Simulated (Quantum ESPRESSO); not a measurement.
Output of a Quantum ESPRESSO run (abridged):

```
     Presently no symmetry can be used with electric field
     G-vector sticks info
     --------------------
     sticks:   dense  smooth     PW     G-vecs:    dense   smooth      PW
     Sum         673     545    169                73107    52241    8873

     bravais-lattice index     =            0
     lattice parameter (alat)  =       6.4994  a.u.
     unit-cell volume          =    1529.3683 (a.u.)^3
     number of atoms/cell      =            4
     number of atomic types    =            1
     number of electrons       =        12.00
     number of Kohn-Sham states=           10
     kinetic-energy cutoff     =      40.0000  Ry
     charge density cutoff     =     200.0000  Ry
     scf convergence threshold =      1.0E-08
     mixing beta               =       0.4000
     number of iterations used =            8  plain     mixing
     Exchange-correlation= REVPBE
                           (   1   4   4   4   0   0   0)

     crystal axes: (cart. coord. in units of alat)
               a(1) = (   1.000000   0.000000   0.000000 )
               a(2) = (   0.000000   1.000000   0.000000 )
               a(3) = (   0.000000   0.000000   5.570594 )

     reciprocal axes: (cart. coord. in units 2 pi/alat)
               b(1) = (  1.000000  0.000000  0.000000 )
               b(2) = (  0.000000  1.000000  0.000000 )
               b(3) = (  0.000000  0.000000  0.179514 )

     ./li_pbe_v1.4.uspp.F.UPF
     Pseudo is Ultrasoft, Zval =  3.0
     Using radial grid of  751 points,  5 beta functions with:
     Q(r) pseudized with 10 coefficients,  rinner =    1.150   1.150   1.150

     atomic species   valence    mass     pseudopotential
     Li                3.00     6.94000     Li( 1.00)

     No symmetry found

   Cartesian axes

     site n.     atom                  positions (alat units)
         1        Li     tau(   1) = (   0.0053030   0.0085860   2.5368708  )
         2        Li     tau(   2) = (   0.4977980   0.4987090   2.0360466  )
         3        Li     tau(   3) = (   0.0026920  -0.0005740   3.5355948  )
         4        Li     tau(   4) = (   0.4942070   0.4932780   3.0326760  )

     number of k points=    52  Methfessel-Paxton smearing, width (Ry)=  0.0100
                       cart. coord. in units 2pi/alat
        k(    1) = (   0.0000000   0.0000000   0.0000000), wk =   0.0200000
        k(    2) = (   0.0000000   0.1000000   0.0000000), wk =   0.0400000
        k(    3) = (   0.0000000   0.2000000   0.0000000), wk =   0.0400000
   [... 49 lines left out ...]

     Dense  grid:    73107 G-vectors     FFT dimensions: (  30,  30, 180)

     Smooth grid:    52241 G-vectors     FFT dimensions: (  27,  27, 150)

     Initial potential from superposition of free atoms

     starting charge      10.1970, renormalised to      12.0000

     negative rho (up, down):  8.761E-05 0.000E+00

     Adding external electric field

     Computed dipole along edir(3) :
        Dipole               -0.0000 Ry au,         -0.0000 Debye
        Dipole field         -0.0000 Ry au,

        Potential amp.        0.0000 Ry
        Total length         34.3950 bohr

     Self-consistent Calculation

     iteration #  1     ecut=    40.00 Ry     beta= 0.40
     Davidson diagonalization with overlap
     ethr =  1.00E-02,  avg # of iterations =  2.7

     negative rho (up, down):  7.787E-06 0.000E+00

     Adding external electric field

     Computed dipole along edir(3) :
        Dipole                0.0045 Ry au,          0.0114 Debye
        Dipole field          0.0000 Ry au,

        Potential amp.       -0.0025 Ry
        Total length         34.3950 bohr

     total energy              =     -58.11076597 Ry
     estimated scf accuracy    <       0.68251046 Ry

     iteration #  2     ecut=    40.00 Ry     beta= 0.40
     Davidson diagonalization with overlap
     ethr =  5.69E-03,  avg # of iterations =  1.0

     negative rho (up, down):  8.290E-07 0.000E+00

     Adding external electric field

     Computed dipole along edir(3) :
        Dipole               -0.0685 Ry au,         -0.1740 Debye
        Dipole field         -0.0006 Ry au,

        Potential amp.        0.0387 Ry
        Total length         34.3950 bohr

     total energy              =     -57.99098105 Ry
     estimated scf accuracy    <       0.22496879 Ry

     iteration #  3     ecut=    40.00 Ry     beta= 0.40
     Davidson diagonalization with overlap
     ethr =  1.87E-03,  avg # of iterations =  1.2

     negative rho (up, down):  4.979E-07 0.000E+00

     Adding external electric field

     Computed dipole along edir(3) :
        Dipole                0.2078 Ry au,          0.5281 Debye
        Dipole field          0.0017 Ry au,

        Potential amp.       -0.1174 Ry
        Total length         34.3950 bohr

     total energy              =     -57.97644430 Ry
     estimated scf accuracy    <       0.21639157 Ry

   [... 7 blocks of this kind left out ...]

     iteration # 11     ecut=    40.00 Ry     beta= 0.40
     Davidson diagonalization with overlap
     ethr =  1.61E-09,  avg # of iterations =  4.1

     negative rho (up, down):  6.523E-07 0.000E+00

     Adding external electric field

     Computed dipole along edir(3) :
        Dipole                0.0002 Ry au,          0.0005 Debye
        Dipole field          0.0000 Ry au,

        Potential amp.       -0.0001 Ry
        Total length         34.3950 bohr

     total energy              =     -58.01153944 Ry
     estimated scf accuracy    <       0.00000002 Ry

     iteration # 12     ecut=    40.00 Ry     beta= 0.40
     Davidson diagonalization with overlap
     ethr =  2.03E-10,  avg # of iterations =  3.0

     negative rho (up, down):  6.175E-07 0.000E+00

     Adding external electric field

     Computed dipole along edir(3) :
        Dipole               -0.0001 Ry au,         -0.0004 Debye
        Dipole field         -0.0000 Ry au,

        Potential amp.        0.0001 Ry
        Total length         34.3950 bohr

     End of self-consistent calculation

          k = 0.0000 0.0000 0.0000 (  6585 PWs)   bands (ev):

   -48.9093 -48.9052 -48.1629 -48.1467  -4.7149  -3.6332  -2.1020  -0.6727
     0.8108   1.8550

          k = 0.0000 0.1000 0.0000 (  6581 PWs)   bands (ev):

   -48.9092 -48.9050 -48.1624 -48.1469  -4.6193  -3.5363  -2.0013  -0.5668
     0.9207   1.9713

   [... 50 blocks of this kind left out ...]

     the Fermi energy is    -1.4117 ev

!    total energy              =     -58.01153943 Ry
     estimated scf accuracy    <          3.3E-09 Ry
     smearing contrib. (-TS)   =       0.00042075 Ry
     internal energy E=F+TS    =     -58.01196019 Ry

     The total energy is F=E-TS. E is the sum of the following terms:
     one-electron contribution =    -147.22708288 Ry
     hartree contribution      =      67.62446070 Ry
     xc contribution           =     -13.61802499 Ry
     ewald contribution        =      35.20868698 Ry
     electric field correction =       0.00000000 Ry

     convergence has been achieved in  12 iterations

     Forces acting on atoms (cartesian axes, Ry/au):

     atom    1 type  1   force =    -0.00185611   -0.00247734    0.00344589
     atom    2 type  1   force =     0.00074456    0.00098388   -0.00381102
     atom    3 type  1   force =    -0.00082592   -0.00063315    0.00359729
     atom    4 type  1   force =     0.00193747    0.00212661   -0.00323215

     Total force =     0.008381     Total SCF correction =     0.000070

   JOB DONE.
```

Reconstruct the input of this run.

Other spellings and defaults could give the same log, and not every line can be read from it. The input that was run (DFT, revPBE, plane waves, GBRV 1.5 ultrasoft (PBE) pseudopotentials):

```fortran
&CONTROL
    calculation = 'scf'
    prefix = 'li'
    outdir = './tmp/'
    pseudo_dir = './'
    tprnfor = .true.
    tefield = .true.
    dipfield = .true.
/
&SYSTEM
    ibrav = 0
    nat = 4
    ntyp = 1
    ecutwfc = 40
    ecutrho = 200
    occupations = 'smearing'
    smearing = 'mp'
    degauss = 0.0099958
    input_dft = 'revpbe'
    edir = 3
    emaxpos = 0.970
    eopreg = 0.05
    eamp = 0.0
/
&ELECTRONS
    conv_thr = 1e-8
    mixing_beta = 0.4
/
ATOMIC_SPECIES
Li     6.9400  li_pbe_v1.4.uspp.F.UPF
CELL_PARAMETERS {angstrom}
   3.439310000     0.000000000     0.000000000
   0.000000000     3.439310000     0.000000000
   0.000000000     0.000000000    19.159000000
ATOMIC_POSITIONS {crystal}
Li    0.005303000    0.008586000    0.455404000
Li    0.497798000    0.498709000    0.365499000
Li    0.002692000   -0.000574000    0.634689000
Li    0.494207000    0.493278000    0.544408000
K_POINTS {automatic}
10 10 1  0 0 0
```

The starting cell comes from a database of computed structures (which also holds hypothetical and non-ambient phases and stackings), without a prior relaxation at this level. The slab is cut from that crystal, and its faces are unrelaxed. Its atoms were displaced at random.
